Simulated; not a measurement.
**TlBr, thickness series**

Take TlBr in the CsCl type structure (space group Pm-3m, No. 221; a = 4.053 Å) as the base. Axes: x, y, z lie along the cube axes.

Free-standing slabs (2 atom(s) a layer) normal to [110] with 15 Å of vacuum; in-plane cell held at bulk.

Levels (PAW, earlier PAW set): PBE (420 eV, no spin-orbit coupling); PBEsol (420 eV, spin-orbit coupling left out).

The base cell above is that of PBE; each level relaxes its own structures.

```json
[
 {"case": "1 layer", "shift of the gap caused by the change, PBE": "-0.45 eV", "shift of the gap caused by the change, PBEsol": "-0.21 eV"},
 {"case": "2 layers", "shift of the gap caused by the change, PBE": "+0.75 eV", "shift of the gap caused by the change, PBEsol": "+0.91 eV"},
 {"case": "3 layers", "shift of the gap caused by the change, PBE": "+0.03 eV", "shift of the gap caused by the change, PBEsol": "+0.12 eV"},
 {"case": "4 layers", "shift of the gap caused by the change, PBE": "+0.33 eV", "shift of the gap caused by the change, PBEsol": "+0.43 eV"},
 {"case": "5 layers", "shift of the gap caused by the change, PBE": "+0.10 eV", "shift of the gap caused by the change, PBEsol": "+0.16 eV"},
 {"case": "6 layers", "shift of the gap caused by the change, PBE": "+0.19 eV", "shift of the gap caused by the change, PBEsol": "+0.26 eV"},
 {"case": "7 layers", "shift of the gap caused by the change, PBE": "+0.09 eV", "shift of the gap caused by the change, PBEsol": "+0.12 eV"}
]
```

PBE lies below PBEsol in every row, by 0.03 eV to 0.24 eV. Near ties aside, they put the cases in the same order.

Spin-orbit coupling, missing from the scalar runs, can matter with Tl. Gaps are read on the SCF mesh and a high-symmetry path. Stability against distortions was not tested.
